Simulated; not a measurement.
Consider ScCuO2 (space group P6_3/mmc, No. 194; a = 3.203 Å, c = 11.284 Å). Axes: x lies along a and z along c of the hexagonal cell.

All numbers come from PBEsol (PAW, without spin-orbit coupling).

For the base:

```
Item                  Result
-------------------  -------
Band gap             2.33 eV
Smallest direct gap  2.33 eV
```

One thing is altered: biaxial strain +2.25 %, plane normal [001], relaxed out of plane (Cartesian); in-plane vectors clamped, the third vector and the atoms free.

**Question.** Predict the new ratio −ε⊥/ε∥, band gap and smallest direct gap.

**Answer.** The ratio −ε⊥/ε∥ amounts to 0.55; the band gap rises by 0.03 eV (2.33 eV → 2.36 eV); the smallest direct gap rises by 0.04 eV to 2.37 eV.

Stability against distortions was not tested. No Hubbard U is applied. The final runs are not spin-polarised.
